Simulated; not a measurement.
Base system: BaTiO₃ (space group R3m, No. 160; a = 5.680 Å, c = 6.995 Å (hexagonal axes)).

Computed with DFT with r2SCAN, PAW potentials and a 500 eV plane-wave cutoff, without spin-orbit coupling, earlier PAW set.

The change: 0.195 electrons added to each cell, a density of 3.0×10^21 cm⁻³, with a uniform compensating background at fixed cell and a 300 K Fermi–Dirac width.

**Question.** How does this affect the largest internal atomic displacement and Fermi level from band edge?

**Answer.** The atoms relax to the centrosymmetric arrangement R-3m, so the polar distortion is lost, and the largest displacement from the undoped positions is 0.141 Å; the Fermi level relative to the doped band's edge (positive inside the band; to 0.05 eV) is +0.25 eV.

Carriers are added with a uniform compensating background; total energy and stress of such cells depend on the potential's zero and are not compared; many-body gap narrowing is missing at this level. Stability against distortions was not tested. The final runs are not spin-polarised. This is not the structure that BaTiO3 has at room temperature and ambient pressure.
